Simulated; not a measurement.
## CsH (Pm-3m): band-edge transport data

Given:

```
CsH
1.0
    3.85431     0.00000     0.00000
    0.00000     3.85431     0.00000
    0.00000     0.00000     3.85431
Cs H
1 1
Direct
  0.00000   0.00000   0.00000
  0.50000   0.50000   0.50000
```

Computed with PBE, rigid bands (plane waves, PAW, scalar-relativistic). Condition of this run: functional PBE, cell relaxed with it. Cell: cell and atoms relaxed with PBE.

| Property | Value |
|---|---|
| band gap | 2.61 eV |
| electron conductivity mass (300 K, dilute) | 0.40 mₑ |
| hole conductivity mass (300 K, dilute) | 0.56 mₑ |
| effective density of states N_c (300 K) | 1.9e19 cm⁻³ |
| effective density of states N_v (300 K) | 9.4e18 cm⁻³ |
| density-of-states mass, electrons | 0.82 mₑ |
| density-of-states mass, holes | 0.52 mₑ |
| Seebeck coefficient, n-type 1e19 cm⁻³, 300 K | -274 μV/K |
| Seebeck coefficient, p-type 1e19 cm⁻³, 300 K | 219 μV/K |

Rigid bands; masses and Seebeck coefficients take one relaxation time τ for all states and one kind of carrier; polarons and phonon drag are left out. Spin-orbit coupling is left out; where it splits the top of the valence band, N_v and the p-type Seebeck coefficient come out somewhat high without it.

Computed structure, not matched to a measured one here, so possibly hypothetical: CsH (Pm-3m).
